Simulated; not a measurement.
All values below come from PBE (plane waves to 420 eV, PAW).

Host crystal: monoclinic ZrO2, with a band gap (PBE, scalar-relativistic without spin-orbit coupling).

Electrostatic potential energy of an electron, averaged over planes parallel to the surface, in eV from the highest filled level, for Pt on the 1x1 (100) surface of monoclinic ZrO2 (cut with top plane 2 O), one in a 1x1 cell, started at the site 'bridge O-O (span 5.4 Å)':

```csv
z (Å),V (eV)
5.51,6.62
5.80,6.62
6.09,6.62
6.38,6.62
6.67,6.62
6.96,6.62
7.25,6.61
7.54,6.61
7.83,6.60
8.12,6.57
8.41,6.49
8.70,6.27
8.99,5.70
9.28,3.49
9.57,0.24
9.86,-2.28
10.15,-4.19
10.44,-6.50
10.73,-9.07
11.02,-9.80
11.31,-9.04
11.60,-6.68
11.89,-5.90
12.18,-6.05
12.47,-7.87
12.76,-9.81
13.05,-9.81
13.34,-8.21
13.63,-5.52
13.92,-3.32
14.21,-2.17
14.50,-2.22
14.79,-2.19
15.08,-3.39
15.37,-5.61
15.66,-8.30
15.95,-9.64
16.24,-8.61
16.53,-6.96
16.82,-6.62
17.11,-6.72
17.40,-6.17
17.69,-7.18
17.98,-8.77
18.27,-9.67
18.56,-7.99
18.85,-6.08
19.14,-5.05
19.43,-4.91
19.72,-3.68
20.01,-1.71
20.30,0.05
20.59,2.52
20.88,4.55
21.17,5.37
21.46,5.70
21.75,5.85
22.04,5.91
22.33,5.94
22.62,5.96
22.91,5.96
23.20,5.96
23.49,5.97
23.78,5.97
24.07,5.97
24.36,5.97
```

Set-up: 25 atoms, 9.4 Å thick at the start under the adsorbate (thin: gaps and levels are the slab's own); mesh 4x4x1; 0.01 eV smearing; dipole correction on; 12 atoms held, the rest relaxed; no symmetry held; spin-polarised, no spin-orbit, no U, no dispersion correction. The starting moment vanished. At the end it is bonded to O + 3 Zr. In PBE it is, or lies within 0.03 eV of, the lowest of the starts that converged.

Problem. The surface cell has an area of 28.19 Å². What dipole along the normal does the step between the two vacuum levels imply?

Solution. the top vacuum level lies 0.65 eV below the bottom one; p = −ε₀ A ΔV (ε₀ = 0.005526 e/(V·Å)) gives 0.10 e·Å a cell.
